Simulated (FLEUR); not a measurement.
**FLEUR on LiNdO3 (Pm-3m, 5 atoms in the cell)**

No slip was planted in this input, yet its SCF did not converge at the first settings. Method: DFT, PBEsol, all-electron FLAPW (FLEUR), scalar-relativistic valence.

The input file:

```xml
<?xml version="1.0" encoding="UTF-8" standalone="no"?>
<fleurInput fleurInputVersion="0.39">
   <comment>
      LiNdO3                                                                                              
   </comment>
   <calculationSetup>
      <cutoffs Kmax="3.8" Gmax="15.2" GmaxXC="15.2" numbands="0"/>
      <scfLoop itmax="60" minDistance="0.00001" maxIterBroyd="15" imix="Anderson" alpha="0.05" precondParam="0.0" spinf="2.0"/>
      <coreElectrons ctail="T" frcor="F" kcrel="0" coretail_lmax="0"/>
      <xcFunctional name="PBEs" relativisticCorrections="F"/>
      <magnetism jspins="2"/>
      <soc l_soc="F" theta="0.0" phi="0.0" spav="F"/>
      <expertModes spex="0" secvar="F"/>
      <geometryOptimization l_f="T" forcealpha="1.0" forcemix="BFGS" epsdisp="0.00001" epsforce="0.00001"/>
      <ldaU l_linMix="F" mixParam="0.05" spinf="1.0"/>
   </calculationSetup>
   <cell>
      <bzIntegration valenceElectrons="33.0" mode="gauss" fermiSmearingEnergy="0.00734986">
         <kPointListSelection listName="default-1"/>
         <!-- k-points included here -->
         <xi:include xmlns:xi="http://www.w3.org/2001/XInclude" href="kpts.xml"> </xi:include>
      </bzIntegration>
      <!-- symmetry operations included here -->
      <xi:include xmlns:xi="http://www.w3.org/2001/XInclude" href="sym.xml"> </xi:include>
      <bulkLattice scale="1.0">
         <bravaisMatrix>
            <row-1>    7.3043810662000004     0.0000000000000000     0.0000000000000000</row-1>
            <row-2>    0.0000000000000000     7.3043810662000004     0.0000000000000000</row-2>
            <row-3>    0.0000000000000000     0.0000000000000000     7.3043810662000004</row-3>
         </bravaisMatrix>
      </bulkLattice>
   </cell>
   <atomSpecies>
      <species name="Lithium (Li)" element="Li" atomicNumber="3">
         <mtSphere radius="1.70" gridPoints="589" logIncrement="0.017"/>
         <atomicCutoffs lmax="6" lnonsphr="4"/>
         <electronConfig flipSpins="F">
            <coreConfig>(1s1/2)</coreConfig>
            <valenceConfig>(2s1/2)</valenceConfig>
            <stateOccupation state="(2s1/2)" spinUp="0.5" spinDown="0.5"/>
         </electronConfig>
         <energyParameters s="2" p="2" d="3" f="4"/>
      </species>
      <species name="Neodymium 3.000" element="Nd" atomicNumber="60">
         <mtSphere radius="2.68" gridPoints="925" logIncrement="0.014"/>
         <atomicCutoffs lmax="10" lnonsphr="8"/>
         <electronConfig flipSpins="F">
            <coreConfig>(1s1/2) (2s1/2) (2p1/2) (2p3/2) (3s1/2) (3p1/2) (3p3/2) (4s1/2) (3d3/2) (3d5/2) (4p1/2) (4p3/2) (4d3/2) (4d5/2)</coreConfig>
            <valenceConfig>(5s1/2) (5p1/2) (5p3/2) (6s1/2) (4f5/2) (4f7/2)</valenceConfig>
            <stateOccupation state="(4f5/2)" spinUp="1.2142857142857" spinDown="0.5"/>
            <stateOccupation state="(4f7/2)" spinUp="2.2857142857143" spinDown="0.0"/>
         </electronConfig>
         <energyParameters s="6" p="6" d="5" f="4"/>
         <lo type="SCLO" l="0" n="5" eDeriv="0"/>
         <lo type="SCLO" l="1" n="5" eDeriv="0"/>
      </species>
      <species name="Oxygen (O)" element="O" atomicNumber="8">
         <mtSphere radius="1.70" gridPoints="589" logIncrement="0.018"/>
         <atomicCutoffs lmax="6" lnonsphr="4"/>
         <electronConfig flipSpins="F">
            <coreConfig>(1s1/2)</coreConfig>
            <valenceConfig>(2s1/2) (2p1/2) (2p3/2)</valenceConfig>
            <stateOccupation state="(2p1/2)" spinUp="0.6666666667" spinDown="0.6666666667"/>
            <stateOccupation state="(2p3/2)" spinUp="1.333333333" spinDown="1.333333333"/>
         </electronConfig>
         <energyParameters s="2" p="2" d="3" f="4"/>
      </species>
   </atomSpecies>
   <atomGroups>
      <atomGroup species="Lithium (Li)">
         <relPos label="                   1">1.000/2.000 1.000/2.000 1.000/2.000</relPos>
         <force calculate="T" relaxXYZ="TTT"/>
      </atomGroup>
      <atomGroup species="Neodymium 3.000">
         <relPos label="                   2">.0000000000 .0000000000 .0000000000</relPos>
         <force calculate="T" relaxXYZ="TTT"/>
      </atomGroup>
      <atomGroup species="Oxygen (O)">
         <relPos label="                   3">1.000/2.000 1.000/2.000 .0000000000</relPos>
         <relPos label="                   4">.0000000000 1.000/2.000 1.000/2.000</relPos>
         <relPos label="                   5">1.000/2.000 .0000000000 1.000/2.000</relPos>
         <force calculate="T" relaxXYZ="TTT"/>
      </atomGroup>
   </atomGroups>
   <output dos="F" band="F" slice="F">
      <checks vchk="F" cdinf="F"/>
      <bandDOS minEnergy="-.5*Htr" maxEnergy="0.5*Htr" sigma="0.015" storeEVData="T"/>
      <vacuumDOS vacdos="F" integ="F" star="F" nstars="0" locx1="0.0" locy1="0.0" locx2="0.0" locy2="0.0" nstm="0" tworkf="0.0"/>
      <unfoldingBand unfoldBand="F" supercellX="1" supercellY="1" supercellZ="1"/>
      <plotting iplot="0" polar="F">
         <plot TwoD="T" vec1="  1.0  0.0  0.0" vec2="  0.0  1.0  0.0" vec3="  0.0  0.0  1.0" zero="  0.0  0.0  0.0" file="plot"/>
      </plotting>
      <chargeDensitySlicing numkpt="0" minEigenval="0.0" maxEigenval="0.0" nnne="0" pallst="F"/>
      <specialOutput eonly="F"/>
      <magneticCircularDichroism mcd="F" energyLo="-10.0" energyUp="0.0"/>
   </output>
  <!-- We include the file relax.xml here to enable relaxations (see documentation) -->
  <xi:include xmlns:xi="http://www.w3.org/2001/XInclude" href="relax.xml"> <xi:fallback/> </xi:include>
</fleurInput>

<!--
Command line when calling inpgen (only for documentation purposes):
inpgen -f inp.txt

Initial (original) inpgen input (only for documentation purposes):
LiNdO3
&input film=f /
7.3043810662 0.0000000000 0.0000000000
0.0000000000 7.3043810662 0.0000000000
0.0000000000 0.0000000000 7.3043810662
1.0
1.0 1.0 1.0

5
3 0.5000000000 0.5000000000 0.5000000000 : 0.00
60 0.0000000000 0.0000000000 0.0000000000 : 3.00
8 0.5000000000 0.5000000000 0.0000000000 : 0.00
8 0.0000000000 0.5000000000 0.5000000000 : 0.00
8 0.5000000000 0.0000000000 0.5000000000 : 0.00

&comp jspins=2 /
&exco xctyp='PBEs' /
&kpt div1=9 div2=9 div3=9 /
&end /
-->
```

Log, with long lists cut:

```
 Iteration:     1   Distance:      68.39537059 me/bohr^3
 Iteration:     2   Distance:      49.25439943 me/bohr^3
 Iteration:     3   Distance:     105.09305356 me/bohr^3
 Iteration:     4   Distance:      47.81524612 me/bohr^3
 Iteration:     5   Distance:      41.96737960 me/bohr^3
   [... 51 lines left out ...]
 Iteration:    57   Distance:       0.41898051 me/bohr^3
 Iteration:    58   Distance:       0.31308703 me/bohr^3
 Iteration:    59   Distance:       0.16284806 me/bohr^3
 Iteration:    60   Distance:       0.04258936 me/bohr^3
 Run finished successfully
 Stop message:
   all done

[file out, last iteration]
             iter=     60
[...]
          total density-effective poten   -1.6665915144E+04
          total charge density-energy d   -2.4609141293E+02
 Updated energy parameters for spin:           1
 Updated energy parameters for spin:           2
[...]
 fermi energy and band-weighting factors:
    0.430335    0.430335

[...]
FERMIE:
   [... lines left out ...]
          first approx. to ef    (T=0)  :   0.231476 htr   (energy of the highest occ. eigenvalue)
          total moment                 =     1.00000
 Direct bandgap for spin            1 :    6.0362177035860887E-004  Htr
 Direct bandgap for spin            2 :    9.5474341634676080E-002  Htr
   [... lines left out ...]
     3 -0.625731 |    ---       ---       ---       ---         ---   |    ---       ---       ---       ---          ---           smm
Orbital  moments |                   Global Frame                     |                    Local Frame
Atom      |m|    | mx        my        mz        alpha     beta       | mx        my        mz        alpha     beta
     1  0.000000 |  0.000000  0.000000  0.000000  0.000000  0.000000  |  0.000000  0.000000  0.000000  0.000000  0.000000 omm
     2  0.000000 |  0.000000  0.000000  0.000000  0.000000  0.000000  |  0.000000  0.000000  0.000000  0.000000  0.000000 omm
     3  0.000000 |  0.000000  0.000000  0.000000  0.000000  0.000000  |  0.000000  0.000000  0.000000  0.000000  0.000000 omm
     t o t a l  e n e r g y
          sum of eigenvalues =             -6053.3587939955
          density-effective potential i   -16665.9151439372
          charge density-ex.-corr.energ     -246.0914129308
```

**Question.** Which changes of the SCF settings fix it?

**Answer.** This is not unique; one that fits is Convergence came with: maxIterBroyd: 15 → 5.

```csv
change,ending,iterations,energy (eV/atom),net moment (μB/atom)
maxIterBroyd: 15 → 5,converged,55,-53656.2663,0.20
maxIterBroyd: 15 → 3,not converged,60,–,–
alpha: 0.05 → 0.1,not converged,60,–,–
```

The starting cell comes from a database of computed structures (which also holds hypothetical and non-ambient phases and stackings), without a prior relaxation at this level. Its lattice was rescaled by a random factor within 2.5 % of one. Spin-orbit coupling is off.
